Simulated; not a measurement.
Take Ta2N in the anti-CdI2 type structure (space group P-3m1, No. 164; a = 3.075 Å, c = 4.851 Å) as the base.

(Cell as relaxed with PBE-D3(BJ).)

Levels (PAW): PBE-D3(BJ) (420 eV, no spin-orbit coupling); r2SCAN+rVV10 (500 eV, no spin-orbit coupling).

Each level relaxes its own structure.

| base | PBE-D3(BJ) | r2SCAN+rVV10 |
|---|---|---|
| volume per atom | 13.24 Å³ | 13.26 Å³ |
| lattice parameter a | 3.075 Å | 3.067 Å |
| band gap | zero | zero |

One thing is altered: every N is replaced by Bi; the structure is relaxed again.

```tsv
quantity	PBE-D3(BJ)	r2SCAN+rVV10
lattice parameter a	3.328 Å	3.357 Å
c/a ratio	1.996	1.962
```

PBE-D3(BJ)'s lattice parameter a lies 0.029 Å below r2SCAN+rVV10's (0.9 %); PBE-D3(BJ)'s c/a ratio lies 0.034 above r2SCAN+rVV10's. Neither level is exact; r2SCAN+rVV10 is the comparison here, not a measurement.

No phonon test of stability was made. As relaxed here, Ta2Bi is a hypothetical phase, not in the database extracts checked. All final runs are without spin polarisation. An odd electron count without spin: Ta2Bi and Ta2N. Ta2Bi changed shape or symmetry markedly on relaxing and may have left the parent's structure type.
